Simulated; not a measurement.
MgSe under a change: uniaxial strain ε_zz = +1.50 %

Take MgSe in the rock salt structure (space group Fm-3m, No. 225; a = 5.450 Å) as the base. Axes: x, y, z lie along the cube axes.

Perturbation: the cell is stretched by 1.50 % along z with no lateral relaxation; the atoms relax in the strained cell.

Level of theory: DFT with PBEsol, PAW potentials and a 420 eV plane-wave cutoff, spin-orbit coupling left out. Settings: 10×10×10 k-points, 0.05 eV Fermi–Dirac smearing.

| quantity | base | changed | shift |
|---|---|---|---|
| space group | Fm-3m (No. 225) | I4/mmm (No. 139) | – |
| shortest interatomic distance | 2.725 Å | 2.725 Å | 0.000 Å |
| energy relative to the base (free energy F) | 0 meV/atom | +1.7 meV/atom | +1.7 meV/atom |
| pressure (mean of the normal stresses, compression positive) | 0.00 GPa | -0.90 GPa | -0.907 GPa |
| band gap | 1.78 eV | 1.68 eV | -0.092 eV |
| gap character | – | indirect, Γ → X | – |
| smallest direct gap | 2.50 eV | 2.36 eV | -0.14 eV |
| electron mass | 0.49 mₑ along k, 0.23 mₑ across (at X) | 0.47 mₑ along k, 0.24 mₑ across (at X) | – |
| hole mass | – | 0.15 mₑ along z, 0.80 mₑ across (at Γ) | – |
| valence-band top at Γ (three highest levels, from the VBM) | 0.00, 0.00, 0.00 eV | 0.00, -0.07, -0.07 eV | – |
| valley order (the lowest conduction-band minima on the path, energy above the VBM, named in the base's zone) | X along ⟨100⟩ 1.78 eV; Γ 2.50 eV | X along [100] 1.68 eV; X along [001] 1.75 eV; Γ 2.36 eV | – |
| stress (xx, yy, zz, yz, xz, xy; compression positive) | – | (-0.49, -0.49, -1.74, 0.00, 0.00, 0.00) GPa | – |

Final structure:

```yaml
crystal:
  lattice:
    - [0.00000, 2.72478, 2.76565]
    - [2.72478, 0.00000, 2.76565]
    - [2.72478, 2.72478, 0.00000]
  atoms:
    - { symbol: Mg, position: [0.00000, 0.00000, 0.00000] }
    - { symbol: Se, position: [0.50000, 0.50000, 0.50000] }
```

Cost of the whole job for the changed cell (relaxation, final SCF and bands): very roughly 10 core-seconds.

Masses are band curvatures over ±0.01 Å⁻¹ around the edge. Along k means along the line from Γ to the band edge. Whether these cells are dynamically stable was not tested. k-point labels follow each cell's own Brillouin zone.
